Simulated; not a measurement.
BAs (R3m), PBE with spin-orbit coupling, rigid bands: Condition of this run: biaxial stress in (111) of -12.8 GPa (compression positive) (the target of the relaxation). band gap 0.97 eV, N_c = 6.71e19 cm⁻³ and N_v = 4.62e18 cm⁻³ at 300 K, direction-averaged conductivity masses of 0.351 mₑ (electrons) and 0.300 mₑ (holes). Take k_BT = 0.02585 eV.

Q: Find the intrinsic carrier density and the intrinsic Fermi level.

A: n_i = √(N_c N_v) exp(−E_g/2k_BT) = 1.76e19 × exp(−18.76) = 1.3e11 cm⁻³. The level lies (k_BT/2) ln(N_v/N_c) = -35 meV from mid-gap (positive towards the conduction band). Each 0.1 eV added to the gap lowers n_i by a factor of 6.9.

Q: A film of it is 5 nm thick. Estimate the confinement energies in an infinite well.

A: ħ²π²/(2m t²) = 0.376 eV·nm²/(m/mₑ × t²) gives 42.9 meV for electrons and 50.1 meV for holes, so the gap would widen to about 1.06 eV. Finite barriers and nonparabolic bands lower this, and the stress makes both masses strongly anisotropic, so the levels of a real film follow from the mass along its normal (the heaviest one, with several valleys or bands), not from this average.

Q: What thermal injection velocity √(2k_BT/πm) limits a ballistic channel?

A: 9.08e6 cm/s for electrons and 9.82e6 cm/s for holes, a ratio of √(m_h/m_e) = 0.925, for dilute carriers.

Rigid, parabolic bands with the computed gap; masses take one relaxation time for all states. Geometry: cell and atoms relaxed with PBEsol.
